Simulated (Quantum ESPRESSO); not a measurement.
# Relaxation of cell and atoms of Sb2Ru (Pnnm, 6 atoms in the cell) at several settings

```
CELL_PARAMETERS angstrom
      5.97687     0.00000     0.00000
      0.00000     6.71759     0.00000
      0.00000     0.00000     3.21425
ATOMIC_POSITIONS crystal
  Sb 0.18252 0.35842 0.00000
  Sb 0.81748 0.64158 0.00000
  Sb 0.68252 0.14158 0.50000
  Sb 0.31748 0.85842 0.50000
  Ru 0.00000 0.00000 0.00000
  Ru 0.50000 0.50000 0.50000
```

Base: PBEsol, GBRV 1.5 ultrasoft (PBESOL) pseudopotentials run with Quantum ESPRESSO. Its settings: ecutwfc = 40 Ry; ecutrho = 320 Ry; occupations = smearing; smearing = marzari-vanderbilt; degauss = 0.0073499 Ry; potentials = {Sb: sb_pbesol_v1.4.uspp.F.UPF, Ru: ru_pbesol_v1.2.uspp.F.UPF}; K_POINTS = automatic 3 3 6 0 0 0; conv_thr = 1e-09 Ry. Starting volume 21.51 Å³ per atom.

Each line gives the change from the base single point and the result:

- calculation: scf → vc-relax; tprnfor: true → default; tstress: true → default; ecutwfc: 40 Ry → 24 Ry; ecutrho: 320 Ry → 192 Ry: pressure -160.17 GPa; largest force (vector length) 0.111 eV/Å; final cell a = 5.529 Å, b = 6.215 Å, c = 2.917 Å, α = 90.00°, β = 90.00°, γ = 90.00°; final volume per atom 16.71 Å³; relaxation steps 6; free energy against the base single point 4333.2 meV/atom.
- calculation: scf → vc-relax; tprnfor: true → default; tstress: true → default; press: default → 50 kbar: pressure 5.09 GPa; largest force (vector length) 0.004 eV/Å; final cell a = 5.9064 Å, b = 6.5982 Å, c = 3.1248 Å, α = β = γ = 90.00°; final volume per atom 20.30 Å³; relaxation steps 6; free energy against the base single point 7.2 meV/atom.
- calculation: scf → vc-relax; tprnfor: true → default; tstress: true → default: pressure 0.03 GPa; largest force (vector length) 0.003 eV/Å; final cell a = 5.9622 Å, b = 6.6657 Å, c = 3.1762 Å, α = 90.00°, β = 90.00°, γ = 90.00°; final volume per atom 21.04 Å³; relaxation steps 5; free energy against the base single point -4.3 meV/atom.

The starting cell comes from a database of computed structures (which also holds hypothetical and non-ambient phases and stackings), without a prior relaxation at this level. Spin polarisation is off. At 24 Ry the basis is far too small for these pseudopotentials: the false (Pulay) stress shrinks the cell, and the pressure left at the end comes from a last single point with the plane waves chosen anew for the final cell. That run's cell, pressure and energy are artefacts of the cutoff, not properties of the crystal.
